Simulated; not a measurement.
A periodic cell of C (diamond structure) whose third vector is tilted, so that it holds one planar fault; atoms relaxed along the normal.

```
CELL_PARAMETERS angstrom
      3.57155     0.00000     0.00000
      0.00000     2.52547     0.00000
      1.78577     0.00000    15.15279
ATOMIC_POSITIONS crystal
  C  0.53138 0.00000 0.93723
  C  0.21862 0.00000 0.06277
  C  0.46862 0.50000 0.06277
  C  0.28138 0.50000 0.93723
  C  0.93095 0.00000 0.13810
  C  0.14062 0.00000 0.21876
  C  0.39062 0.50000 0.21876
  C  0.68095 0.50000 0.13810
  C  0.85051 0.00000 0.29897
  C  0.06031 0.00000 0.37938
  C  0.31031 0.50000 0.37938
  C  0.60051 0.50000 0.29897
  C  0.77010 0.00000 0.45979
  C  0.97990 0.00000 0.54021
  C  0.22990 0.50000 0.54021
  C  0.52010 0.50000 0.45979
  C  0.68969 0.00000 0.62062
  C  0.89949 0.00000 0.70103
  C  0.14949 0.50000 0.70103
  C  0.43969 0.50000 0.62062
  C  0.60938 0.00000 0.78124
  C  0.81905 0.00000 0.86190
  C  0.06905 0.50000 0.86190
  C  0.35938 0.50000 0.78124
```

k-points: Γ-centred 7×10×2 mesh; occupations: Fermi-Dirac, 0.050 eV; spin polarisation not allowed. Scalar-relativistic, no spin-orbit coupling.

Question: By how much is the crystal slipped, and what fault energy does the program with PBE give against the unslipped cell?

Answer: On the {110} plane the upper crystal moved by 6/12 of <001>, a shift of (1.79, 0.00) Å; the fault energy is 15800 mJ/m² at the held height of the stack.
